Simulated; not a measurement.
Structures of equal composition on the (111)B surface of zinc-blende GaAs (As plane on top): 2x2 O adatom at H3; 2x2 O adatom at T4. The slabs share one bottom face, and each structure is named by its start. These are constructed structures in small cells; real faces may alloy, dewet or reconstruct in larger ones, and not all known structures of the face are among them. Slabs of about 14 Å, Fermi-Dirac smearing of 0.025 eV. Bottom of the slabs: H caps. Relaxed from the named starts with such symmetry as they have, on meshes of like density; energies extrapolated to zero smearing; spin only where a row says so; no spin-orbit coupling, no U. Brackets mark spin-polarised runs, whose order is one that fits the cell. Where a second, spin-polarised start was run, the lower counts.

Level of theory: PBE (plane waves to 420 eV, PAW).

Problem. Rank these by energy per 1x1 cell (lowest first), as PBE gives it.

Solution. 2x2 O adatom at T4 (0.000 eV (2 As–O bonds formed) [spin, 0.3 μB a cell], no gap on the mesh), 2x2 O adatom at H3 (0.125 eV (1 As–Ga bonds broke) [spin start, no net moment], no gap on the mesh)
